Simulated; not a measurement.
The structure below was relaxed with PBEsol (PAW; 420 eV plane waves; without spin-orbit coupling), at pressure 3 GPa.

```
CELL_PARAMETERS angstrom
      2.98550     0.00000     0.00000
     -1.49275     2.58552     0.00000
      0.00000     0.00000     3.23967
ATOMIC_POSITIONS crystal
  Al 0.00000 0.00000 0.00000
  B  0.66667 0.33333 0.50000
  B  0.33333 0.66667 0.50000
```

Task: Find the space group and the Wyckoff positions.

Result: Space group P6/mmm (No. 191); a = 2.986 Å, b = 2.986 Å, c = 3.240 Å, α = 90.00°, β = 90.00°, γ = 120.00°

| atom | site | symmetry | x | y | z |
|---|---|---|---|---|---|
| Al | 1a | 6/mmm | 0.0000 | 0.0000 | 0.0000 |
| B | 2d | -6m2 | 0.3333 | 0.6667 | 0.5000 |

Task: Describe the coordination.

Result: The crystal has 3 atoms in its conventional cell. Lattice parameters: a = 2.9855 Å, b = 2.9855 Å, c = 3.2397 Å, α = 90.00°, β = 90.00°, γ = 120.00°. Al is coordinated by 12 B at 2.365 Å and 6 Al at 2.986 Å. B sees 3 B at 1.724 Å and 6 Al at 2.365 Å. (Neighbours: up to the widest gap in distance over summed covalent radii, below 1.35, at either atom; cation-cation and far metal-metal contacts left out.)

Load acts through the strain it causes; cell and atoms are relaxed under it. Stability against distortions was not tested. All final runs are without spin polarisation. The cell was made from AlB₂ (space group P6/mmm, No. 191) by this change: pressure 3 GPa.
